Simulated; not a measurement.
A working input for a (001) slab of Ru (cut from a parent of space group no. 194; 4 atoms in the cell) (DFT, PBE, plane waves, default PAW files):

Input:
```yaml
# Ru
crystal:
  lattice:
    - [2.64419600, 0.00000000, 0.00000000]
    - [-1.32209800, 2.28994100, 0.00000000]
    - [0.00000000, 0.00000000, 22.40220000]
  atoms:
    - { symbol: Ru, position: [0.33333300, 0.66666700, 0.45237100] }
    - { symbol: Ru, position: [0.66666700, 0.33333300, 0.35710800] }
    - { symbol: Ru, position: [0.33333300, 0.66666700, 0.64289200] }
    - { symbol: Ru, position: [0.66666700, 0.33333300, 0.54762900] }
kpoints:
  mp_grid: { grid: [11, 11, 1] }
hamiltonian:
  xc: pbe
  pseudopotentials: { kind: paw }
efield:
  axis: 3
  dipole_correction: true
scf:
  occupations: { method: methfessel_paxton, width: 0.1 eV }
output:
  forces: true
  eigenvalues: true
```

The run converged in 8 iterations: free energy E − TS (on the zero of these files) -23512.6015 eV; Fermi level (on the code's own zero) 6.44 eV; largest force (vector length) 0.568 eV/Å. Each of these slips is then made, one at a time:

(1)
```diff
-  occupations: { method: methfessel_paxton, width: 0.1 eV }
+  occupations: { method: fixed }
```

(2)
```diff
-  mp_grid: { grid: [11, 11, 1] }
+  mp_grid: { grid: [1, 1, 1] }
```

(3)
```diff
-    - { symbol: Ru, position: [0.33333300, 0.66666700, 0.45237100] }
+    - { symbol: Ru, pos: [0.33333300, 0.66666700, 0.45237100] }
```

**Question.** Predict the outcome of each change.

**Answer.** 
(1) Fixed (insulator-type) occupations in a metal. The run converged in 16 iterations without an error; against the sound input the free energy goes up by 444 meV/atom and the largest force goes from 0.568 to 0.522 eV/Å. The full log also holds (shortened here): “WARN: iter 1: σ=0 fill of 32 bands saw a band overlap (occupied 8.0745 eV > unoccupied 5.4170 eV) — on an unconverged iterate often a transient of an (band_overlap_at_count)”.

(2) A single k-point for a small metallic cell. The run converged in 37 iterations without an error; against the sound input the free energy drops by 415 meV/atom and the largest force goes from 0.568 to 3.361 eV/Å.

(3) A keyword that the program does not know. The program stopped before any SCF iteration.
```
Error: YAML parse error: error: line 8 column 21: unknown field `pos`, expected one of symbol, position, position_ang, spin, spin_axis, wyckoff
  --> <input>:8:21
   |
 6 |     - [0.00000000, 0.00000000, 22.40220000]
 7 |   atoms:
 8 |     - { symbol: Ru, pos: [0.33333300, 0.66666700, 0.45237100] }
   |                     ^ unknown field `pos`, ex [...]
```

The starting cell comes from a database of computed structures (which also holds hypothetical and non-ambient phases and stackings), without a prior relaxation at this level. The slab is cut from that crystal, and its faces are unrelaxed. Its lattice was rescaled in the plane by a random factor within 2.5 % of one. Spin polarisation is off.

Left out of this page: 4 runs of the series outside the window shown, repeating another row's setting, or not comparable.
